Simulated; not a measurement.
The work function (top / bottom face where they differ) in a series of structures.

Cell A: a slab of Al (fcc, Fm-3m) cut along (111), 36 atoms, hexagonal cell of 8.57 Å (63.6 Å²), symmetry P-3m1, 7.0 Å thick under 16 Å of vacuum, in-plane vectors held at the crystal's; planes from bottom to top: Al9 × 4; all atoms within 0.5 Å of the crystal's sites, so no reconstruction; spin state with PBE: run without spin, k-point mesh 5×5×1.
```yaml
crystal:
  lattice:
    - [8.57249, 0.00000, 0.00000]
    - [4.28625, 7.42399, 0.00000]
    - [0.00000, 0.00000, 22.99941]
  atoms:
    - { symbol: Al, position: [0.00000, 0.00000, 0.34826] }
    - { symbol: Al, position: [0.33333, 0.00000, 0.34826] }
    - { symbol: Al, position: [0.66667, 0.00000, 0.34826] }
    - { symbol: Al, position: [0.00000, 0.33333, 0.34826] }
    - { symbol: Al, position: [0.33333, 0.33333, 0.34826] }
    - { symbol: Al, position: [0.66667, 0.33333, 0.34826] }
    - { symbol: Al, position: [0.00000, 0.66667, 0.34826] }
    - { symbol: Al, position: [0.33333, 0.66667, 0.34826] }
    - { symbol: Al, position: [0.66667, 0.66667, 0.34826] }
    - { symbol: Al, position: [0.11111, 0.11111, 0.45018] }
    - { symbol: Al, position: [0.44444, 0.11111, 0.45018] }
    - { symbol: Al, position: [0.77778, 0.11111, 0.45018] }
    - { symbol: Al, position: [0.11111, 0.44444, 0.45018] }
    - { symbol: Al, position: [0.44444, 0.44444, 0.45018] }
    - { symbol: Al, position: [0.77778, 0.44444, 0.45018] }
    - { symbol: Al, position: [0.11111, 0.77778, 0.45018] }
    - { symbol: Al, position: [0.44444, 0.77778, 0.45018] }
    - { symbol: Al, position: [0.77778, 0.77778, 0.45018] }
    - { symbol: Al, position: [0.88889, 0.22222, 0.54982] }
    - { symbol: Al, position: [0.22222, 0.22222, 0.54982] }
    - { symbol: Al, position: [0.55556, 0.22222, 0.54982] }
    - { symbol: Al, position: [0.88889, 0.55556, 0.54982] }
    - { symbol: Al, position: [0.22222, 0.55556, 0.54982] }
    - { symbol: Al, position: [0.55556, 0.55556, 0.54982] }
    - { symbol: Al, position: [0.88889, 0.88889, 0.54982] }
    - { symbol: Al, position: [0.22222, 0.88889, 0.54982] }
    - { symbol: Al, position: [0.55556, 0.88889, 0.54982] }
    - { symbol: Al, position: [0.00000, 0.00000, 0.65174] }
    - { symbol: Al, position: [0.33333, 0.00000, 0.65174] }
    - { symbol: Al, position: [0.66667, 0.00000, 0.65174] }
    - { symbol: Al, position: [0.00000, 0.33333, 0.65174] }
    - { symbol: Al, position: [0.33333, 0.33333, 0.65174] }
    - { symbol: Al, position: [0.66667, 0.33333, 0.65174] }
    - { symbol: Al, position: [0.00000, 0.66667, 0.65174] }
    - { symbol: Al, position: [0.33333, 0.66667, 0.65174] }
    - { symbol: Al, position: [0.66667, 0.66667, 0.65174] }
```

Cell B: a slab of Al (fcc, Fm-3m) cut along (111), 37 atoms, hexagonal cell of 8.57 Å (63.6 Å²), symmetry P3m1, 9.2 Å thick under 16 Å of vacuum, in-plane vectors held at the crystal's; planes from bottom to top: Al9 × 4 | Sn; added, foreign or displaced atoms, above the top plane: Sn bound to 3 Al at 2.77 Å; spin state with PBE: run without spin, k-point mesh 5×5×1.
```
Al36Sn
1.0
    8.57249     0.00000     0.00000
    4.28625     7.42399     0.00000
    0.00000     0.00000    25.24447
Al Sn
36 1
Direct
  0.99953   0.99953   0.31678
  0.33428   0.99953   0.31678
  0.66676   0.99981   0.31695
  0.99953   0.33428   0.31678
  0.33443   0.33443   0.31708
  0.66447   0.33443   0.31708
  0.99981   0.66676   0.31695
  0.33443   0.66447   0.31708
  0.66676   0.66676   0.31695
  0.11111   0.11111   0.40917
  0.44427   0.11200   0.41017
  0.77707   0.11200   0.41017
  0.11200   0.44427   0.41017
  0.44444   0.44444   0.41116
  0.77707   0.44427   0.41017
  0.11200   0.77707   0.41017
  0.44427   0.77707   0.41017
  0.77778   0.77778   0.40932
  0.88978   0.22178   0.50036
  0.22178   0.22178   0.50036
  0.55573   0.22186   0.50318
  0.88886   0.55560   0.49994
  0.22186   0.55573   0.50318
  0.55573   0.55573   0.50318
  0.88886   0.88886   0.49994
  0.22178   0.88978   0.50036
  0.55560   0.88886   0.49994
  0.99926   0.99926   0.59197
  0.33482   0.99926   0.59197
  0.66734   0.99865   0.59358
  0.99926   0.33482   0.59197
  0.32719   0.32719   0.59674
  0.67896   0.32719   0.59674
  0.99865   0.66734   0.59358
  0.32719   0.67896   0.59674
  0.66734   0.66734   0.59358
  0.44444   0.44444   0.68195
```

Cell C: a slab of Al (fcc, Fm-3m) cut along (111), 37 atoms, hexagonal cell of 8.57 Å (63.6 Å²), symmetry Cm, 9.1 Å thick under 16 Å of vacuum, in-plane vectors held at the crystal's; planes from bottom to top: Al9 × 3 | Al8 | Sn | Al; Al missing from the crystal's sites; added, foreign or displaced atoms, above the top plane: AlSn bound through Al to 3 Al at 2.67–2.74 Å; spin state with PBE: run without spin, k-point mesh 5×5×1.
```yaml
crystal:
  lattice:
    - [8.57249, 0.00000, 0.00000]
    - [4.28625, 7.42399, 0.00000]
    - [0.00000, 0.00000, 25.09480]
  atoms:
    - { symbol: Al, position: [0.99737, 0.99737, 0.32074] }
    - { symbol: Al, position: [0.33197, 0.99886, 0.31777] }
    - { symbol: Al, position: [0.66311, 0.99826, 0.31826] }
    - { symbol: Al, position: [0.99886, 0.33197, 0.31777] }
    - { symbol: Al, position: [0.33182, 0.33182, 0.31610] }
    - { symbol: Al, position: [0.66177, 0.33372, 0.31791] }
    - { symbol: Al, position: [0.99826, 0.66311, 0.31826] }
    - { symbol: Al, position: [0.33372, 0.66177, 0.31791] }
    - { symbol: Al, position: [0.66422, 0.66422, 0.31893] }
    - { symbol: Al, position: [0.10955, 0.10955, 0.41146] }
    - { symbol: Al, position: [0.44126, 0.10942, 0.41104] }
    - { symbol: Al, position: [0.77245, 0.11018, 0.41244] }
    - { symbol: Al, position: [0.10942, 0.44126, 0.41104] }
    - { symbol: Al, position: [0.44196, 0.44196, 0.41136] }
    - { symbol: Al, position: [0.77357, 0.44320, 0.41191] }
    - { symbol: Al, position: [0.11018, 0.77245, 0.41244] }
    - { symbol: Al, position: [0.44320, 0.77357, 0.41191] }
    - { symbol: Al, position: [0.77480, 0.77480, 0.41202] }
    - { symbol: Al, position: [0.88825, 0.21977, 0.50240] }
    - { symbol: Al, position: [0.22191, 0.22191, 0.50381] }
    - { symbol: Al, position: [0.54718, 0.22171, 0.50465] }
    - { symbol: Al, position: [0.88749, 0.55056, 0.50447] }
    - { symbol: Al, position: [0.22171, 0.54718, 0.50465] }
    - { symbol: Al, position: [0.55277, 0.55277, 0.50423] }
    - { symbol: Al, position: [0.88503, 0.88503, 0.50250] }
    - { symbol: Al, position: [0.21977, 0.88825, 0.50240] }
    - { symbol: Al, position: [0.55056, 0.88749, 0.50447] }
    - { symbol: Al, position: [0.99586, 0.99586, 0.59413] }
    - { symbol: Al, position: [0.32769, 0.00429, 0.59585] }
    - { symbol: Al, position: [0.66358, 0.99461, 0.59648] }
    - { symbol: Al, position: [0.00429, 0.32769, 0.59585] }
    - { symbol: Sn, position: [0.33829, 0.33829, 0.64066] }
    - { symbol: Al, position: [0.67688, 0.31498, 0.59449] }
    - { symbol: Al, position: [0.99461, 0.66358, 0.59648] }
    - { symbol: Al, position: [0.31498, 0.67688, 0.59449] }
    - { symbol: Al, position: [0.66316, 0.66316, 0.60070] }
    - { symbol: Al, position: [0.53293, 0.53293, 0.67817] }
```

All numbers come from an electronic-structure code, plane waves with PAW, the program's default PAW set, cutoff 420 eV, 500 eV for r2SCAN. The structures are at rest with PBE, within the held lattices; other levels are single points on them. Neutral cells; Fermi-Dirac smearing of at most 0.10 eV in the solids, energies taken to zero width. The lattices are those relaxed with PBE, so at other levels the solids can be strained, which adds to the spread. Larger cells are relaxed from a start prepared with the learned potential CHGNet, on a coarser mesh till forces fall under 0.03 eV/Å, which some starts already meet. Cells are local rest points, mostly with their start's symmetry. The runs are scalar-relativistic, without spin-orbit coupling. Values are for these cell sizes. A dispersion term ran beside these levels; it doesn't touch the electrons. Vacuum level less Fermi level; the slabs are metallic.

**Question.** What does PBE give for the work function (top / bottom face where they differ) of each cell (eV)?

**Answer.** 
```json
[
 {"system": "A", "PBE": "4.03"},
 {"system": "B", "PBE": "4.18 / 4.03"},
 {"system": "C", "PBE": "4.10 / 3.99"}
]
```

With PBE the top face's value is lowest for A and highest for B.

**Question.** And at the other levels?

**Answer.** 
| cell | r2SCAN |
|---|---|
| A | 4.07 |
| B | 4.29 / 4.07 |
| C | 4.19 / 4.02 |

With r2SCAN the top face's value is lowest for A and highest for B.
